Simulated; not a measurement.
**How far PBE-D3(BJ) and r2SCAN+rVV10 part for WS2, S → Os**

The parent structure is WS2 in the 2H-MoS2 type structure (space group P6_3/mmc, No. 194; a = 3.1543 Å, c = 12.1409 Å; layered, stacked along the Cartesian z axis).

(Cell as relaxed with PBE-D3(BJ).)

Levels (PAW, earlier PAW set): PBE-D3(BJ) (420 eV, no spin-orbit coupling); r2SCAN+rVV10 (500 eV, without spin-orbit coupling).

Each level relaxes its own structure.

```tsv
base	PBE-D3(BJ)	r2SCAN+rVV10
volume per atom	17.44 Å³	18.12 Å³
lattice parameter a	3.154 Å	3.170 Å
band gap	0.88 eV	1.13 eV
```

It is then changed as follows: every S is replaced by Os; the structure is relaxed again.

```
quantity             PBE-D3(BJ)  r2SCAN+rVV10
-------------------  ----------  ------------
lattice parameter a     2.762 Å       2.758 Å
band gap                   zero          zero
c/a ratio                 4.805         4.804
```

PBE-D3(BJ)'s lattice parameter a lies 0.004 Å above r2SCAN+rVV10's (0.1 %); the two agree on the band gap. Neither level is exact; r2SCAN+rVV10 is the comparison here, not a measurement.

With W present, leaving out spin-orbit coupling can change the band edges. No phonon test of stability was made. As relaxed here, Os2W is a hypothetical phase, not in the database extracts checked. The final runs are not spin-polarised. Os2W changed shape or symmetry markedly on relaxing and may have left the parent's structure type.
